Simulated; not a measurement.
A computed series for LiNbO3: pressure series

Base system: LiNbO₃ (space group R-3c, No. 167; a = 5.185 Å, c = 13.689 Å (hexagonal axes)).

This is the paraelectric, high-temperature phase, not the ferroelectric R3c ground state. Cell and atoms are relaxed at each pressure with the R-3c symmetry kept, in static calculations without thermal motion.

Computed with r2SCAN, scalar-relativistic without spin-orbit coupling.

```
pressure (GPa)  volume per atom (Å³/atom)
--------------  -------------------------
-2                                 10.762
-1                                 10.691
0                                  10.622
0.3                                10.605
0.7                                     ?
1.5                                10.526
3                                  10.432
5                                  10.316
10                                 10.054
```

**Question.** Fit the third-order Birch–Murnaghan form P(V) = (3B₀/2)[(V₀/V)^(7/3) − (V₀/V)^(5/3)]·[1 + (3/4)(B₀′ − 4)((V₀/V)^(2/3) − 1)] (squares taken in P) to the rows shown and predict the withheld row.

**Answer.** Least squares on the printed values gives V₀ = 10.623 Å³/atom, B₀ = 159 GPa, B₀′ = 4.9; this predicts 10.577 Å³/atom, and the run gives 10.576 Å³/atom, in agreement.

Load acts through the strain it causes; cell and atoms are relaxed under it. At low temperature and ambient pressure the R-3c structure is unstable towards the polar R3c distortion, which symmetry rules out here; phonons were not computed. Competing high-pressure phases were not computed.
